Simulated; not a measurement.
```yaml
crystal:
  lattice:
    - [3.13020, 0.00000, 0.00000]
    - [-1.56510, 2.71083, 0.00000]
    - [0.00000, 0.00000, 36.46816]
  atoms:
    - { symbol: Al, position: [0.33333, 0.66667, 0.99857] }
    - { symbol: N, position: [0.33333, 0.66667, 0.05080] }
    - { symbol: Al, position: [0.66667, 0.33333, 0.06758] }
    - { symbol: N, position: [0.66667, 0.33333, 0.11977] }
    - { symbol: Al, position: [0.33333, 0.66667, 0.13655] }
    - { symbol: N, position: [0.33333, 0.66667, 0.18874] }
    - { symbol: Al, position: [0.66667, 0.33333, 0.20552] }
    - { symbol: N, position: [0.66667, 0.33333, 0.25772] }
    - { symbol: Al, position: [0.33333, 0.66667, 0.27444] }
    - { symbol: N, position: [0.33333, 0.66667, 0.32661] }
    - { symbol: Ga, position: [0.66667, 0.33333, 0.34563] }
    - { symbol: N, position: [0.66667, 0.33333, 0.39965] }
    - { symbol: Ga, position: [0.33333, 0.66667, 0.41837] }
    - { symbol: N, position: [0.33333, 0.66667, 0.47241] }
    - { symbol: Ga, position: [0.66667, 0.33333, 0.49114] }
    - { symbol: N, position: [0.66667, 0.33333, 0.54518] }
    - { symbol: Ga, position: [0.33333, 0.66667, 0.56391] }
    - { symbol: N, position: [0.33333, 0.66667, 0.61795] }
    - { symbol: Ga, position: [0.66667, 0.33333, 0.63668] }
    - { symbol: N, position: [0.66667, 0.33333, 0.69072] }
    - { symbol: Ga, position: [0.33333, 0.66667, 0.70945] }
    - { symbol: N, position: [0.33333, 0.66667, 0.76350] }
    - { symbol: Ga, position: [0.66667, 0.33333, 0.78222] }
    - { symbol: N, position: [0.66667, 0.33333, 0.83627] }
    - { symbol: Ga, position: [0.33333, 0.66667, 0.85499] }
    - { symbol: N, position: [0.33333, 0.66667, 0.90904] }
    - { symbol: Ga, position: [0.66667, 0.33333, 0.92785] }
    - { symbol: N, position: [0.66667, 0.33333, 0.98209] }
```

Methods: PBE (plane waves to 420 eV, PAW); HSE06 (plane waves to 420 eV, PAW). Geometries and values that name no level are of the first. Scalar-relativistic, without spin–orbit coupling; PBE gaps are too small against experiment. Its k-point mesh 9×9×1, Fermi–Dirac width 0.01 eV. HSE06 ran on meshes of its own (9×9×4); its edges and gaps are taken over the mesh and over extra points off it, mostly where PBE has its edges.

**Question.** This cell holds two materials in layers. Name them, and give its gap and band alignment.

**Answer.** A (0001) superlattice of 5 layers of AlN and 9 of GaN (both in the wurtzite type), in-plane lattice that of AlN; the cell holds Al5N14Ga9. Offsets are the edge of GaN less that of AlN.
```
Quantity                                                                                Value
----------------------------------------------------------------------  ---------------------
strain of bulk GaN held on this lattice, in plane and along the normal  -2.73 %, then +1.25 %
PBE gap of the superlattice over the mesh and listed points off it                    1.80 eV
slope of the mean potential energy in AlN                                      +6.3 MV/cm × e
slope of the mean potential energy in GaN                                      -3.1 MV/cm × e
valence offset, GaN less AlN (PBE)                                                   +0.61 eV
conduction offset, GaN less AlN (PBE)                                                -1.62 eV
alignment (PBE)                                                           type I (straddling)
valence offset, GaN less AlN (HSE06 edges on the PBE line-up)                        +0.69 eV
conduction offset, GaN less AlN (HSE06 edges on the PBE line-up)                     -1.63 eV
alignment (HSE06 edges on the PBE line-up)                                type I (straddling)
```
